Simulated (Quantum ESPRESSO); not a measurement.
**Quantum ESPRESSO run on K2Se (Fm-3m, 3 atoms in the cell): self-consistent single point**

Method of the run: LDA (PZ), GBRV 1.5 ultrasoft (LDA) pseudopotentials (plane waves; Quantum ESPRESSO 7.5).

The input file:

```fortran
&CONTROL
 calculation = 'scf'
 prefix = 'run'
 outdir = './tmp/'
 pseudo_dir = './'
 tprnfor = .true.
 tstress = .true.
/
&SYSTEM
 ibrav = 0
 nat = 3
 ntyp = 2
 ecutwfc = 40
 ecutrho = 200
 occupations = 'smearing'
 smearing = 'fermi-dirac'
 degauss = 0.000734986
/
&ELECTRONS
 conv_thr = 1.0d-9
 mixing_beta = 0.5
/
ATOMIC_SPECIES
K     39.0983  k_lda_v1.4.uspp.F.UPF
Se    78.9710  se_lda_v1.uspp.F.UPF
CELL_PARAMETERS {bohr}
   0.000000000     7.285149323     7.285149323
   7.285149323     0.000000000     7.285149323
   7.285149323     7.285149323     0.000000000
ATOMIC_POSITIONS {crystal}
K     0.250000000    0.250000000    0.250000000
K     0.750000000    0.750000000    0.750000000
Se    0.000000000    0.000000000    0.000000000
K_POINTS {automatic}
3 3 3  0 0 0
```

Log, with long lists cut:

```
     Message from routine setup:
     using ibrav=0 with symmetry is DISCOURAGED, use correct ibrav instead
     G-vector sticks info
     --------------------
     sticks:   dense  smooth     PW     G-vecs:    dense   smooth      PW
     Sum        1483    1159    337                36853    26469    3943

     bravais-lattice index     =            0
     lattice parameter (alat)  =      10.3028  a.u.
     unit-cell volume          =     773.2953 (a.u.)^3
     number of atoms/cell      =            3
     number of atomic types    =            2
     number of electrons       =        24.00
     number of Kohn-Sham states=           16
     kinetic-energy cutoff     =      40.0000  Ry
     charge density cutoff     =     200.0000  Ry
     scf convergence threshold =      1.0E-09
     mixing beta               =       0.5000
     number of iterations used =            8  plain     mixing
     Exchange-correlation= SLA  PZ   NOGX NOGC
                           (   1   1   0   0   0   0   0)

     crystal axes: (cart. coord. in units of alat)
               a(1) = (   0.000000   0.707107   0.707107 )
               a(2) = (   0.707107   0.000000   0.707107 )
               a(3) = (   0.707107   0.707107   0.000000 )

     reciprocal axes: (cart. coord. in units 2 pi/alat)
               b(1) = ( -0.707107  0.707107  0.707107 )
               b(2) = (  0.707107 -0.707107  0.707107 )
               b(3) = (  0.707107  0.707107 -0.707107 )

     ./k_lda_v1.4.uspp.F.UPF
     Pseudo is Ultrasoft + core correction, Zval =  9.0
     Using radial grid of  841 points,  6 beta functions with:
     Q(r) pseudized with  6 coefficients,  rinner =    1.500   1.500   1.500
                                                       1.500   1.500

     ./se_lda_v1.uspp.F.UPF
     Pseudo is Ultrasoft + core correction, Zval =  6.0
     Using radial grid of  877 points,  6 beta functions with:
     Q(r) pseudized with  8 coefficients,  rinner =    1.300   1.300   1.300
                                                       1.300   1.300

     atomic species   valence    mass     pseudopotential
     K                 9.00    39.09830     K ( 1.00)
     Se                6.00    78.97100     Se( 1.00)

     48 Sym. Ops., with inversion, found

   Cartesian axes

     site n.     atom                  positions (alat units)
         1        K      tau(   1) = (   0.3535534   0.3535534   0.3535534  )
         2        K      tau(   2) = (   1.0606602   1.0606602   1.0606602  )
         3        Se     tau(   3) = (   0.0000000   0.0000000   0.0000000  )

     number of k points=     4  Fermi-Dirac smearing, width (Ry)=  0.0007
                       cart. coord. in units 2pi/alat
        k(    1) = (   0.0000000   0.0000000   0.0000000), wk =   0.0740741
        k(    2) = (   0.2357023   0.2357023  -0.2357023), wk =   0.5925926
        k(    3) = (   0.4714045   0.0000000   0.0000000), wk =   0.4444444
        k(    4) = (  -0.0000000  -0.4714045   0.4714045), wk =   0.8888889

     Dense  grid:    36853 G-vectors     FFT dimensions: (  48,  48,  48)

     Smooth grid:    26469 G-vectors     FFT dimensions: (  45,  45,  45)

     Initial potential from superposition of free atoms

     starting charge      22.9944, renormalised to      24.0000

     Self-consistent Calculation

     iteration #  1     ecut=    40.00 Ry     beta= 0.50
     Davidson diagonalization with overlap
     ethr =  1.00E-02,  avg # of iterations =  5.5

     total energy              =    -157.20416205 Ry
     estimated scf accuracy    <       0.45822451 Ry

     iteration #  2     ecut=    40.00 Ry     beta= 0.50
     Davidson diagonalization with overlap
     ethr =  1.91E-03,  avg # of iterations =  3.2

     total energy              =    -157.33651197 Ry
     estimated scf accuracy    <       0.06710812 Ry

     iteration #  3     ecut=    40.00 Ry     beta= 0.50
     Davidson diagonalization with overlap
     ethr =  2.80E-04,  avg # of iterations =  6.0

     total energy              =    -157.35362976 Ry
     estimated scf accuracy    <       0.00552440 Ry

   [... 8 blocks of this kind left out ...]

     iteration # 12     ecut=    40.00 Ry     beta= 0.50
     Davidson diagonalization with overlap
     ethr =  4.39E-11,  avg # of iterations =  2.0

     total energy              =    -157.35733001 Ry
     estimated scf accuracy    <          1.5E-09 Ry

     iteration # 13     ecut=    40.00 Ry     beta= 0.50
     Davidson diagonalization with overlap
     ethr =  6.27E-12,  avg # of iterations =  8.8

     End of self-consistent calculation

          k = 0.0000 0.0000 0.0000 (  3287 PWs)   bands (ev):

   -27.0579 -27.0025 -10.8215 -10.8215 -10.8215 -10.6391 -10.6391 -10.6391
    -8.1170   1.8355   1.8355   1.8355   3.8301   7.1190   7.1190   9.0820

          k = 0.2357 0.2357-0.2357 (  3305 PWs)   bands (ev):

   -27.0436 -27.0159 -10.8149 -10.7804 -10.7804 -10.7314 -10.6893 -10.6893
    -7.9912   1.3488   1.9115   1.9115   5.4319   7.2229   7.2229   7.3373

   [... 2 blocks of this kind left out ...]

     the Fermi energy is     2.3683 ev

!    total energy              =    -157.35733002 Ry
     estimated scf accuracy    <          9.7E-10 Ry
     smearing contrib. (-TS)   =       0.00000000 Ry
     internal energy E=F+TS    =    -157.35733002 Ry

     The total energy is F=E-TS. E is the sum of the following terms:
     one-electron contribution =     -58.92339676 Ry
     hartree contribution      =      34.98183798 Ry
     xc contribution           =     -47.10610674 Ry
     ewald contribution        =     -86.30966450 Ry

     convergence has been achieved in  13 iterations

     Forces acting on atoms (cartesian axes, Ry/au):

     atom    1 type  1   force =     0.00000000    0.00000000    0.00000000
   [... zero for the other atoms too ...]

     Total force =     0.000000     Total SCF correction =     0.000000

          total   stress  (Ry/bohr**3)                   (kbar)     P=      -24.02
  -0.00016328   0.00000000   0.00000000          -24.02        0.00        0.00
  -0.00000000  -0.00016328   0.00000000           -0.00      -24.02        0.00
   0.00000000   0.00000000  -0.00016328            0.00        0.00      -24.02

   JOB DONE.
```

The run converged in 13 iterations.

The starting cell comes from a database of computed structures (which also holds hypothetical and non-ambient phases and stackings), without a prior relaxation at this level. Its lattice was rescaled by up to half a per cent.
